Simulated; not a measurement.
# bcc Mo (0 0 1) on silicon (0 0 1), 2 S added to 5 surface sites at each interface (film strained to the substrate, started from cuts of the bulks and a machine-learned relaxation; slabs Si60 and Mo48S4, which can lie off the formulas)

A periodic stack without vacuum, bcc Mo (0 0 1) on silicon (0 0 1), 2 S added to 5 surface sites at each interface (film strained to the substrate, started from cuts of the bulks and a machine-learned relaxation; slabs Si60 and Mo48S4, which can lie off the formulas): substrate slab Si60, film Mo48S4, surface cells [[-3, -1], [-1, -2]] and [[-2, 2], [-2, -2]], film strained by -3.3 and -3.3 %, outermost planes Si/Si and Mo/Mo as cut, which need not be the usual terminations and can put a slab off its formula.

The start was prepared with a machine-learned potential, and the result is one local minimum, with the in-plane cell held and forces under 0.04 eV/Å; the film can end far from its bulk form.

Computed with PBE (plane waves to 420 eV, PAW). Spin–orbit coupling is left out; the runs are not spin-polarised; PBE gaps are too small against experiment. Its k-point mesh 3×3×1, Fermi–Dirac width 0.05 eV.

| Property | Result |
|---|---|
| interface area | 74.8 Å² |
| period | 26.03 Å |
| heights between the nearest atoms of the two slabs at the two interfaces | -0.19 and -0.14 Å |
| Mo–Si contacts across the interfaces within 1.22 times the sum of covalent radii | 60, mean 2.67 Å |
| S–Si contacts across the interfaces within 1.22 times the sum of covalent radii | 1, mean 2.36 Å |
| hole barrier (PBE, at the middle of a substrate layer that carries a field) | 0.16 eV |
| electron barrier (PBE, at the middle of a substrate layer that carries a field) | 0.45 eV |
| slope of the mean potential energy in the substrate | +1.5 MV/cm × e |

```yaml
crystal:
  lattice:
    - [8.64718, 0.00025, -0.25254]
    - [0.00454, 8.64707, 0.17487]
    - [-1.51368, -2.05348, 26.05244]
  atoms:
    - { symbol: Si, position: [0.82204, 0.61504, 0.04393] }
    - { symbol: Si, position: [0.44115, 0.85681, 0.98189] }
    - { symbol: Si, position: [0.60070, 0.21940, 0.03729] }
    - { symbol: Si, position: [0.19904, 0.40696, 0.04188] }
    - { symbol: Si, position: [0.27603, 0.87376, 0.04468] }
    - { symbol: Si, position: [0.62507, 0.61705, 0.97949] }
    - { symbol: Si, position: [0.15669, 0.61692, 0.98386] }
    - { symbol: Si, position: [0.40991, 0.38068, 0.98679] }
    - { symbol: Si, position: [0.89228, 0.36649, 0.98734] }
    - { symbol: Si, position: [0.86464, 0.11125, 0.03931] }
    - { symbol: Si, position: [0.87394, 0.37401, 0.14915] }
    - { symbol: Si, position: [0.47922, 0.56901, 0.14211] }
    - { symbol: Si, position: [0.66358, 0.96249, 0.14087] }
    - { symbol: Si, position: [0.26857, 0.17230, 0.14575] }
    - { symbol: Si, position: [0.06997, 0.77167, 0.14230] }
    - { symbol: Si, position: [0.66883, 0.45032, 0.09150] }
    - { symbol: Si, position: [0.25871, 0.65187, 0.09076] }
    - { symbol: Si, position: [0.44634, 0.06675, 0.09035] }
    - { symbol: Si, position: [0.04984, 0.26273, 0.09475] }
    - { symbol: Si, position: [0.85957, 0.86889, 0.08764] }
    - { symbol: Si, position: [0.79760, 0.69145, 0.25081] }
    - { symbol: Si, position: [0.40168, 0.88641, 0.25023] }
    - { symbol: Si, position: [0.59940, 0.28755, 0.24725] }
    - { symbol: Si, position: [0.20034, 0.49370, 0.24835] }
    - { symbol: Si, position: [0.99746, 0.08210, 0.24838] }
    - { symbol: Si, position: [0.58543, 0.77770, 0.19668] }
    - { symbol: Si, position: [0.18966, 0.97446, 0.19696] }
    - { symbol: Si, position: [0.38526, 0.38333, 0.19563] }
    - { symbol: Si, position: [0.98397, 0.58877, 0.19815] }
    - { symbol: Si, position: [0.78329, 0.17073, 0.19515] }
    - { symbol: Si, position: [0.92785, 0.40596, 0.35381] }
    - { symbol: Si, position: [0.53048, 0.60320, 0.35532] }
    - { symbol: Si, position: [0.72528, 0.01345, 0.35499] }
    - { symbol: Si, position: [0.32239, 0.21115, 0.35053] }
    - { symbol: Si, position: [0.12805, 0.80074, 0.35515] }
    - { symbol: Si, position: [0.71286, 0.49461, 0.30141] }
    - { symbol: Si, position: [0.31597, 0.69551, 0.30296] }
    - { symbol: Si, position: [0.51419, 0.10132, 0.30068] }
    - { symbol: Si, position: [0.10883, 0.29874, 0.29853] }
    - { symbol: Si, position: [0.91297, 0.89753, 0.30384] }
    - { symbol: Si, position: [0.85880, 0.74008, 0.45942] }
    - { symbol: Si, position: [0.44520, 0.92322, 0.45672] }
    - { symbol: Si, position: [0.65042, 0.32362, 0.45851] }
    - { symbol: Si, position: [0.25714, 0.52723, 0.46455] }
    - { symbol: Si, position: [0.06464, 0.11380, 0.45803] }
    - { symbol: Si, position: [0.64108, 0.81887, 0.40609] }
    - { symbol: Si, position: [0.24196, 0.01846, 0.40179] }
    - { symbol: Si, position: [0.43387, 0.41306, 0.40700] }
    - { symbol: Si, position: [0.04079, 0.61010, 0.40894] }
    - { symbol: Si, position: [0.84740, 0.21854, 0.40862] }
    - { symbol: Si, position: [0.80082, 0.55333, 0.57829] }
    - { symbol: Si, position: [0.57666, 0.77574, 0.56404] }
    - { symbol: Si, position: [0.79678, 0.01284, 0.56727] }
    - { symbol: Si, position: [0.54809, 0.30220, 0.57285] }
    - { symbol: Si, position: [0.30074, 0.04278, 0.56536] }
    - { symbol: Si, position: [0.69090, 0.57700, 0.49768] }
    - { symbol: Si, position: [0.29090, 0.78496, 0.51064] }
    - { symbol: Si, position: [0.59800, 0.10306, 0.50994] }
    - { symbol: Si, position: [0.22146, 0.29612, 0.51119] }
    - { symbol: Si, position: [0.03412, 0.91239, 0.51534] }
    - { symbol: Mo, position: [0.57136, 0.81486, 0.68427] }
    - { symbol: Mo, position: [0.08103, 0.81541, 0.68517] }
    - { symbol: Mo, position: [0.32439, 0.56280, 0.68633] }
    - { symbol: Mo, position: [0.57083, 0.30934, 0.68419] }
    - { symbol: Mo, position: [0.82344, 0.56057, 0.68769] }
    - { symbol: Mo, position: [0.07763, 0.30740, 0.68633] }
    - { symbol: Mo, position: [0.32315, 0.06201, 0.68232] }
    - { symbol: Mo, position: [0.82548, 0.06375, 0.68551] }
    - { symbol: Mo, position: [0.55435, 0.54825, 0.62469] }
    - { symbol: Mo, position: [0.05921, 0.54502, 0.62668] }
    - { symbol: Mo, position: [0.29643, 0.29795, 0.61474] }
    - { symbol: Mo, position: [0.55894, 0.05368, 0.61849] }
    - { symbol: Mo, position: [0.81247, 0.29863, 0.62448] }
    - { symbol: Mo, position: [0.05680, 0.04579, 0.61481] }
    - { symbol: Mo, position: [0.32235, 0.80540, 0.61461] }
    - { symbol: Mo, position: [0.81461, 0.80275, 0.62969] }
    - { symbol: Mo, position: [0.60633, 0.83404, 0.80676] }
    - { symbol: Mo, position: [0.10817, 0.83397, 0.80777] }
    - { symbol: Mo, position: [0.35653, 0.58348, 0.80748] }
    - { symbol: Mo, position: [0.60626, 0.33230, 0.80707] }
    - { symbol: Mo, position: [0.85643, 0.58324, 0.80792] }
    - { symbol: Mo, position: [0.10680, 0.33354, 0.80815] }
    - { symbol: Mo, position: [0.35777, 0.08327, 0.80804] }
    - { symbol: Mo, position: [0.85744, 0.08348, 0.80758] }
    - { symbol: Mo, position: [0.59094, 0.57326, 0.74805] }
    - { symbol: Mo, position: [0.09088, 0.57364, 0.74796] }
    - { symbol: Mo, position: [0.34000, 0.32175, 0.74751] }
    - { symbol: Mo, position: [0.59015, 0.07310, 0.74688] }
    - { symbol: Mo, position: [0.84016, 0.32146, 0.74777] }
    - { symbol: Mo, position: [0.09185, 0.07211, 0.74793] }
    - { symbol: Mo, position: [0.34150, 0.82343, 0.74753] }
    - { symbol: Mo, position: [0.84188, 0.82359, 0.74843] }
    - { symbol: Mo, position: [0.64442, 0.85660, 0.92518] }
    - { symbol: Mo, position: [0.15035, 0.86132, 0.94262] }
    - { symbol: Mo, position: [0.37984, 0.60242, 0.92781] }
    - { symbol: Mo, position: [0.63935, 0.34624, 0.93094] }
    - { symbol: Mo, position: [0.88701, 0.60626, 0.93857] }
    - { symbol: Mo, position: [0.13763, 0.35696, 0.93993] }
    - { symbol: Mo, position: [0.39106, 0.10971, 0.93388] }
    - { symbol: Mo, position: [0.89916, 0.10759, 0.93883] }
    - { symbol: Mo, position: [0.62560, 0.59175, 0.86964] }
    - { symbol: Mo, position: [0.11692, 0.59419, 0.87036] }
    - { symbol: Mo, position: [0.37016, 0.34135, 0.86972] }
    - { symbol: Mo, position: [0.62763, 0.09480, 0.86906] }
    - { symbol: Mo, position: [0.87522, 0.34470, 0.87130] }
    - { symbol: Mo, position: [0.12208, 0.09705, 0.87196] }
    - { symbol: Mo, position: [0.36748, 0.84788, 0.87060] }
    - { symbol: Mo, position: [0.88313, 0.84532, 0.87026] }
    - { symbol: S, position: [0.03227, 0.30314, 0.57081] }
    - { symbol: S, position: [0.28558, 0.55158, 0.58233] }
    - { symbol: S, position: [0.16471, 0.11752, 0.98491] }
    - { symbol: S, position: [0.88764, 0.86596, 0.97472] }
```
